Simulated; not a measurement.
Exchange hop of Nb-vacancy pair in fcc Al, neutral cell

Defect migration in fcc Al: Nb-vacancy pair (Nb on one host Al site, one Al site vacant), neutral cell. The numbers are results of PBE, PAW (plane waves to 420 eV), not measurements.

Cell of 32 host sites held at the relaxed PBE lattice; a 3×3×3 k-point mesh shifted by half a step; Fermi-Dirac width 0.10 eV, spin-restricted; finite-size errors left in. No zero-point or tunnelling terms. Forms of the defect that were not tried may lie lower.

Barriers: single points on a 5×5×5 k-point mesh shifted by half a step at the bands' geometries (they differ from the bands' own by up to 0.10 eV, and are uncertain by about as much).

```
Route                                                                                         Start site over the lowest site run (eV)  Hop (Å)  Forward barrier (eV)  Backward barrier (eV)                   Neighbours at the start                    Neighbours at the saddle                        Saddle order  Forward, on the band's own sampling (eV)
--------------------------------------------------------------------------------------------  ----------------------------------------  -------  --------------------  ---------------------  ----------------------------------------  ------------------------------------------  ----------------------------------  ----------------------------------------
Nb and the vacancy change places (Nb-vacancy distance between ideal sites 2.86 Å throughout)                                      0.00     3.00                  1.53                   1.53  Al at 2.80, 4 Al at 2.82, 6 Al at 2.83 Å  4 Al at 2.67, 2 Al at 3.04, 2 Al at 3.06 Å  not checked, on a symmetry element                                      1.63
```

Paths come from climbing-image nudged elastic band runs.  A band can be held on a symmetry element, so unchecked saddle points there may be too high.
